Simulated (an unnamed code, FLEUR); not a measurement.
A FLEUR input for a self-consistent single point of La3Hg (I4/mmm, 4 atoms in the cell) (DFT, LDA (Vosko-Wilk-Nusair), all-electron FLAPW (FLEUR), scalar-relativistic valence):

Input of the input generator:

```
La3Hg
&input film=f /
-4.6692411334 4.6692411334 9.8660881316
4.6692411334 -4.6692411334 9.8660881316
4.6692411334 4.6692411334 -9.8660881316
1.0
1.0 1.0 1.0

4
57 0.7500000000 0.2500000000 0.5000000000
57 0.2500000000 0.7500000000 0.5000000000
57 0.5000000000 0.5000000000 0.0000000000
80 0.0000000000 0.0000000000 0.0000000000

&comp jspins=1 /
&exco xctyp='vwn' /
&kpt div1=7 div2=7 div3=7 /
&end /
```

```xml
<?xml version="1.0" encoding="UTF-8" standalone="no"?>
<fleurInput fleurInputVersion="0.39">
   <comment>
      La3Hg                                                                                               
   </comment>
   <calculationSetup>
      <cutoffs Kmax="3.8" Gmax="13.3" GmaxXC="13.3" numbands="0"/>
      <scfLoop itmax="60" minDistance="0.00001" maxIterBroyd="25" imix="Anderson" alpha="0.05" precondParam="0.0" spinf="2.0"/>
      <coreElectrons ctail="T" frcor="F" kcrel="0" coretail_lmax="0"/>
      <xcFunctional name="vwn" relativisticCorrections="F"/>
      <magnetism jspins="1"/>
      <soc l_soc="F" theta="0.0" phi="0.0" spav="F"/>
      <expertModes spex="0" secvar="F"/>
      <geometryOptimization l_f="T" forcealpha="1.0" forcemix="BFGS" epsdisp="0.00001" epsforce="0.00001"/>
      <ldaU l_linMix="F" mixParam="0.05" spinf="1.0"/>
   </calculationSetup>
   <cell>
      <bzIntegration valenceElectrons="51.0" mode="hist" fermiSmearingEnergy="0.00367493">
         <kPointListSelection listName="default-1"/>
         <!-- k-points included here -->
         <xi:include xmlns:xi="http://www.w3.org/2001/XInclude" href="kpts.xml"> </xi:include>
      </bzIntegration>
      <!-- symmetry operations included here -->
      <xi:include xmlns:xi="http://www.w3.org/2001/XInclude" href="sym.xml"> </xi:include>
      <bulkLattice scale="1.0">
         <bravaisMatrix>
            <row-1>   -4.6692411333999999     4.6692411333999999     9.8660881315999998</row-1>
            <row-2>    4.6692411333999999    -4.6692411333999999     9.8660881315999998</row-2>
            <row-3>    4.6692411333999999     4.6692411333999999    -9.8660881315999998</row-3>
         </bravaisMatrix>
      </bulkLattice>
   </cell>
   <atomSpecies>
      <species name="Lanthanum (La)" element="La" atomicNumber="57">
         <mtSphere radius="2.63" gridPoints="925" logIncrement="0.014"/>
         <atomicCutoffs lmax="10" lnonsphr="8"/>
         <electronConfig flipSpins="F">
            <coreConfig>(1s1/2) (2s1/2) (2p1/2) (2p3/2) (3s1/2) (3p1/2) (3p3/2) (4s1/2) (3d3/2) (3d5/2) (4p1/2) (4p3/2) (4d3/2) (4d5/2)</coreConfig>
            <valenceConfig>(5s1/2) (5p1/2) (5p3/2) (6s1/2) (5d3/2) (5d5/2)</valenceConfig>
            <stateOccupation state="(5d3/2)" spinUp="0.2" spinDown="0.2"/>
            <stateOccupation state="(5d5/2)" spinUp="0.3" spinDown="0.3"/>
         </electronConfig>
         <energyParameters s="6" p="6" d="5" f="4"/>
         <lo type="SCLO" l="0" n="5" eDeriv="0"/>
         <lo type="SCLO" l="1" n="5" eDeriv="0"/>
      </species>
      <species name="Mercury (Hg)" element="Hg" atomicNumber="80">
         <mtSphere radius="2.63" gridPoints="925" logIncrement="0.015"/>
         <atomicCutoffs lmax="10" lnonsphr="8"/>
         <electronConfig flipSpins="F">
            <coreConfig>(1s1/2) (2s1/2) (2p1/2) (2p3/2) (3s1/2) (3p1/2) (3p3/2) (4s1/2) (3d3/2) (3d5/2) (4p1/2) (4p3/2) (5s1/2) (4d3/2) (4d5/2) (4f5/2) (4f7/2)</coreConfig>
            <valenceConfig>(5p1/2) (5p3/2) (6s1/2) (5d3/2) (5d5/2)</valenceConfig>
         </electronConfig>
         <energyParameters s="6" p="6" d="5" f="5"/>
         <lo type="SCLO" l="1" n="5" eDeriv="0"/>
      </species>
   </atomSpecies>
   <atomGroups>
      <atomGroup species="Lanthanum (La)">
         <relPos label="                   1">-1.000/4.000 1.000/4.000 1.000/2.000</relPos>
         <relPos label="                   2">1.000/4.000 -1.000/4.000 1.000/2.000</relPos>
         <force calculate="T" relaxXYZ="TTT"/>
      </atomGroup>
      <atomGroup species="Lanthanum (La)">
         <relPos label="                   3">1.000/2.000 1.000/2.000 .0000000000</relPos>
         <force calculate="T" relaxXYZ="TTT"/>
      </atomGroup>
      <atomGroup species="Mercury (Hg)">
         <relPos label="                   4">.0000000000 .0000000000 .0000000000</relPos>
         <force calculate="T" relaxXYZ="TTT"/>
      </atomGroup>
   </atomGroups>
   <output dos="F" band="F" slice="F">
      <checks vchk="F" cdinf="F"/>
      <bandDOS minEnergy="-.5*Htr" maxEnergy="0.5*Htr" sigma="0.015" storeEVData="T"/>
      <vacuumDOS vacdos="F" integ="F" star="F" nstars="0" locx1="0.0" locy1="0.0" locx2="0.0" locy2="0.0" nstm="0" tworkf="0.0"/>
      <unfoldingBand unfoldBand="F" supercellX="1" supercellY="1" supercellZ="1"/>
      <plotting iplot="0" polar="F">
         <plot TwoD="T" vec1="  1.0  0.0  0.0" vec2="  0.0  1.0  0.0" vec3="  0.0  0.0  1.0" zero="  0.0  0.0  0.0" file="plot"/>
      </plotting>
      <chargeDensitySlicing numkpt="0" minEigenval="0.0" maxEigenval="0.0" nnne="0" pallst="F"/>
      <specialOutput eonly="F"/>
      <magneticCircularDichroism mcd="F" energyLo="-10.0" energyUp="0.0"/>
   </output>
  <!-- We include the file relax.xml here to enable relaxations (see documentation) -->
  <xi:include xmlns:xi="http://www.w3.org/2001/XInclude" href="relax.xml"> <xi:fallback/> </xi:include>
</fleurInput>
```

Q: Give the unnamed-code input for the same structure, mesh, smearing and functional.

A: One input that does it (others would too):

Unnamed-code input:
```yaml
crystal:
  lattice:
    - [-2.47085600, 2.47085600, 5.22090900]
    - [2.47085600, -2.47085600, 5.22090900]
    - [2.47085600, 2.47085600, -5.22090900]
  atoms:
    - { symbol: La, position: [0.75000000, 0.25000000, 0.50000000] }
    - { symbol: La, position: [0.25000000, 0.75000000, 0.50000000] }
    - { symbol: La, position: [0.50000000, 0.50000000, 0.00000000] }
    - { symbol: Hg, position: [0.00000000, 0.00000000, 0.00000000] }
basis:
  ecutwfc: 420.0 eV
kpoints:
  mp_grid:
    grid: [7, 7, 7]
hamiltonian:
  xc: lda
  pseudopotentials:
    paw: { folder: ./paw }
    kind: paw
scf:
  occupations:
    method: fermi_dirac
    width: 0.1 eV
output:
  forces: true
  eigenvalues: true
  stress: true
```

Basis, cutoffs, solver keys and any potentials are the target program's own. This input uses DFT, LDA (PW92), plane waves, PAW files made with PBE. LDA parametrisations can differ slightly between programs.

The starting cell comes from a database of computed structures (which also holds hypothetical and non-ambient phases and stackings), without a prior relaxation at this level. Its lattice was rescaled by a random factor within 2.5 % of one.
